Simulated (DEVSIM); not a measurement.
System: GaP n-i-p diode, at 400 K.

Layer 1 from the left is GaP, thickness (μm) 0.240, Nd (cm⁻³) 2.7e18, τn (s) 1.2e-7, τp (s) 1.2e-7. Layer 2 from the left is GaP, thickness (μm) 0.200, Na (cm⁻³) 2.5e12, τn (s) 1.2e-7, τp (s) 1.2e-7. Layer 3 from the left is GaP, thickness (μm) 1.90, Na (cm⁻³) 3.1e18, τn (s) 1.2e-7, τp (s) 1.2e-7.

Left contact: ohmic. Right contact: ohmic. Voltage is applied to the left contact. Recombination: SRH at mid-gap. Mobility is constant in doping.

This is a model device: material constants are rounded textbook-type values typed into the input, and sizes, dopings and lifetimes were drawn at random. Values at 300 K; Nc and Nv go as T^1.5, mobilities as T to minus their exponent, the gap by Varshni's rule with the affinity fixed.

GaP: gap (eV) 2.26, affinity (eV) 3.8, permittivity 11.1, Nc (cm⁻³) 1.8e19, Nv (cm⁻³) 1.9e19, μn (cm²/Vs) 250, μp (cm²/Vs) 150, T exponent of μn 1.6, T exponent of μp 1.98, Varshni α (eV/K) 0.00058, Varshni β (K) 372.

DEVSIM, 1D drift-diffusion, Boltzmann statistics, complete ionisation; no tunnelling, impact ionisation, image-force lowering or self-heating.

### Question
What does the simulation give for the potential step across the device at zero bias, the dark forward voltage at 1 A/cm², the dark forward voltage at 100 A/cm²?

### Answer
potential step across the device at zero bias 2.060 V; dark forward voltage at 1 A/cm² 1.670 V; dark forward voltage at 100 A/cm² 1.833 V.
